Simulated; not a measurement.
Consider HfO$_{2}$ in the fluorite structure (space group Fm-3m, No. 225; a = 5.044 Å).

The other end (x = 1) is ZrO2 in the fluorite structure (space group Fm-3m, No. 225): 10.82 Å³/atom, gap 3.33 eV; this end may not be an ambient phase.

Level of theory: PBEsol (plane waves to 420 eV, PAW, no spin-orbit coupling).

Zr replaces a fraction x of Hf; each row is one arrangement (x, atoms in the cell, starting space group or random), fully relaxed.

One change was made to it. Results:

The band gap shrinks by 0.21 eV, from 3.69 eV to 3.48 eV; the gap character (in this cell's own zone, which can be folded) is indirect, X → Γ; the deviation of the volume from the linear (Vegard-type) interpolation amounts to 0.0 %.

Which change produced these results?
A. x(Zr) = 0.25, 12 atoms, I4/mmm
B. x(Zr) = 0.333, 9 atoms, I4/mmm
C. x(Zr) = 0.75, 12 atoms, P4/mmm

B, x(Zr) = 0.333, 9 atoms, I4/mmm. For comparison, the band gap in the other runs: x(Zr) = 0.25, 12 atoms, I4/mmm gives 3.44 eV; x(Zr) = 0.75, 12 atoms, P4/mmm gives 3.31 eV.

These are small ordered cells, not random alloys; other orderings at the same x differ. Spin-orbit coupling, missing from the scalar runs, can matter with Hf. Stability against distortions was not tested. This is not the structure that HfO2 has at room temperature and ambient pressure. This is not the structure that ZrO2 has at room temperature and ambient pressure. Labels are those of the standard path for the cell's own space group.

The program is a quantum-chemistry and plane-wave code.
